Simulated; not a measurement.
# Rh, response to strain

Consider Rh in the fcc (Cu type) structure (space group Fm-3m, No. 225; relaxed with 0.1 eV smearing).

```yaml
crystal:
  lattice:
    - [0.00000, 1.91600, 1.91600]
    - [1.91600, 0.00000, 1.91600]
    - [1.91600, 1.91600, 0.00000]
  atoms:
    - { symbol: Rh, position: [0.00000, 0.00000, 0.00000] }
```

Cartesian axes are those of the cell as printed.

Strains are applied to the cell and any free atomic positions relax.

Method: PBE, without spin-orbit coupling.

Notes on the quantities. energy relative to the base: free energy F; pressure: mean of the normal stresses, compression positive.

```csv
change,energy relative to the base,shortest interatomic distance,pressure
base,0 meV/atom,2.710 Å,0.0 GPa
tensor shear ε_xy = +1.14 %,+4.1 meV/atom,2.679 Å,0.2 GPa
tensor shear ε_xy = +2.00 %,+13 meV/atom,2.655 Å,0.5 GPa
tensor shear ε_xy = +1.71 %,+9.3 meV/atom,2.663 Å,0.4 GPa
tensor shear ε_xy = +0.86 %,+2.4 meV/atom,2.686 Å,0.1 GPa
tensor shear ε_xy = +0.57 %,+1.0 meV/atom,2.694 Å,0.0 GPa
tensor shear ε_xy = +0.29 %,+0.3 meV/atom,2.702 Å,0.0 GPa
tensor shear ε_xy = +1.43 %,+6.5 meV/atom,2.671 Å,0.3 GPa
```

Whether these cells are dynamically stable was not tested. All final runs are without spin polarisation.
